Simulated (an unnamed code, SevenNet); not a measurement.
For MoGe2 (I4/mmm, No. 139, 3 atoms in the cell; start mp-10201), the machine-learned potential SevenNet-l3i5 (trained on PBE and PBE+U data) gives:

* **lattice parameter a**: 3.342 Å
* **c axis length**: 8.285 Å

Q: What does r²SCAN in the unnamed code (plane waves, PAW) give for the same quantities?

A: 
- lattice constant a: 3.319 Å (shrinks by 0.7 %)
- lattice parameter c: 8.192 Å (drops by 1.1 %)

Changes are worked out from the printed values.

Unless a cell is named, each level is at its own relaxed cell (SevenNet-l3i5 15.43, r²SCAN 15.04 Å³/atom).

Caveats: the relaxation could not lower the start's symmetry, so the cell can be a saddle point above a distorted one (SevenNet-l3i5, r²SCAN). The unnamed code's density-functional and Hartree–Fock values are scalar-relativistic unless marked +SOC, with PAW data made under PBE.

A start named mp-… is a Materials Project structure, which need not be a measured phase.

The unnamed code is a quantum-chemistry and plane-wave program.
